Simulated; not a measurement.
**Effect of pressure 9 GPa on Ga2O3**

Take Ga₂O₃ in the corundum structure (space group R-3c, No. 167; a = 5.0579 Å, c = 13.6242 Å (hexagonal axes)) as the base.

One thing is altered: a hydrostatic pressure of 9 GPa.

Level of theory: PBE (plane waves to 420 eV, PAW, no spin-orbit coupling), earlier PAW set. Settings: 8×8×8 k-points, 0.05 eV Fermi–Dirac smearing.

* **Volume per atom**: 9.65 Å³ (base 10.06 Å³)
* **Density**: 6.45 g/cm³ (base 6.19 g/cm³)
* **Lattice parameter a**: 4.997 Å (base 5.058 Å)
* **c/a ratio**: 2.681 (base 2.694)
* **Shortest interatomic distance**: 1.926 Å (base 1.952 Å)
* **Enthalpy H = E + PV relative to the base's energy**: +0.55 eV/atom
* **Band gap**: 2.83 eV (base 2.41 eV)
* **Gap character**: indirect, Γ–S₀ (50 % along) → Γ (base indirect, Γ–S₀ (50 % along) → Γ)
* **Mean gap deformation potential ΔEg/Δln V**: -10.3 eV
* **Width of the top valence band**: 0.45 eV (base 0.43 eV)
* **Electron mass (principal values)**: 0.23 mₑ (at Γ) (base 0.21 mₑ (at Γ))

Load acts through the strain it causes; cell and atoms are relaxed under it. Effective masses come from finite differences of ±0.01 Å⁻¹. One number stands for values within 4 % of each other. No phonon test of stability was made. No other phases were tried under pressure.

The program is a quantum-chemistry and plane-wave code.
